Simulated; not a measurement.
Where the default PAW files enter, the runs use the earlier of the program's two default sets.

## Evanescent states of CsCl (Pm-3m, CsCl type, 2 atoms a cell, 35.6 Å³ an atom) along the normal of (111)

These are r2SCAN (plane waves, PAW) values and carry that method's errors.

The gap is the functional's own, uncorrected, and κ follows it; spin-orbit coupling is left out.

Energies count from the valence-band top; κ is the least over a 6×6 mesh across the current.

| E (eV) | κ (1/Å) | where |
|---|---|---|
| 0.14 | 0.150 | Γ |
| 0.41 | 0.237 | Γ |
| 0.68 | 0.285 | Γ |
| 0.94 | 0.316 | Γ |
| 1.22 | 0.337 | Γ |
| 1.49 | … | Γ |
| 1.75 | … | Γ |
| 2.02 | … | Γ |
| 2.29 | … | Γ |
| 2.56 | … | Γ |
| 2.83 | … | Γ |
| 3.10 | … | Γ |
| 3.38 | … | Γ |
| 3.65 | … | Γ |
| 3.92 | … | Γ |
| 4.18 | … | Γ |
| 4.46 | … | Γ |
| 4.72 | 0.298 | Γ |
| 5.00 | 0.273 | Γ |
| 5.26 | 0.240 | Γ |
| 5.54 | 0.196 | Γ |
| 5.80 | 0.127 | Γ |

Problem. Some entries are withheld; supply them.

Solution. 
- 1.49, κ (1/Å): 0.353
- 1.75, κ (1/Å): 0.364
- 2.02, κ (1/Å): 0.371
- 2.29, κ (1/Å): 0.375
- 2.56, κ (1/Å): 0.377
- 2.83, κ (1/Å): 0.376
- 3.10, κ (1/Å): 0.373
- 3.38, κ (1/Å): 0.367
- 3.65, κ (1/Å): 0.359
- 3.92, κ (1/Å): 0.349
- 4.18, κ (1/Å): 0.335
- 4.46, κ (1/Å): 0.319
